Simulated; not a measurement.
An input (PBE (plane waves to 420 eV, PAW, without spin-orbit coupling)):

Input:
```yaml
crystal:
  lattice:
    - [4.4413935502, 0, 0]
    - [0, 4.4413935502, 0]
    - [2.2206967751, -2.2206967751, 3.2366784615]
  atoms:
    - { symbol: Sn, position: [0, 0, 0] }
    - { symbol: Te, position: [0.5, 0.5, 0] }
basis: { ecutwfc: 420, ecutrho_ratio: 4, xc_grid: 2, fft_grid_basis: typed }
kpoints: { mp_grid: { grid: [13, 13, 13] } }
hamiltonian:
  xc: pbe
  dispersion: none
  pseudopotentials: { kind: paw }
scf: { occupations: { method: fermi_dirac, width: 0.05 } }
relax: { f_tol: 0.005, max_steps: 50, cell: { stress_tol: 0.01, fix: [a, b, gamma] } }
output: { forces: true, stress: true }
checkpoint: { write: state.ck, write_every: 1000 }
```

Task: Which symmetry and how many k-points will the program report, and about how many plane waves at Γ?

Result: Space group I4/mmm (ITA 139) with 16 operations, k-points 196 of 2197, and 1251 plane waves at Γ.

Task: And the final pressure?

Result: 1.80 GPa (compression positive).

The cells carry an imposed strain or load. No phonon test of stability was made. The cell was made from SnTe in the rock salt structure (space group Fm-3m, No. 225) by this change: biaxial strain −2.00 %, plane normal [001], relaxed out of plane.
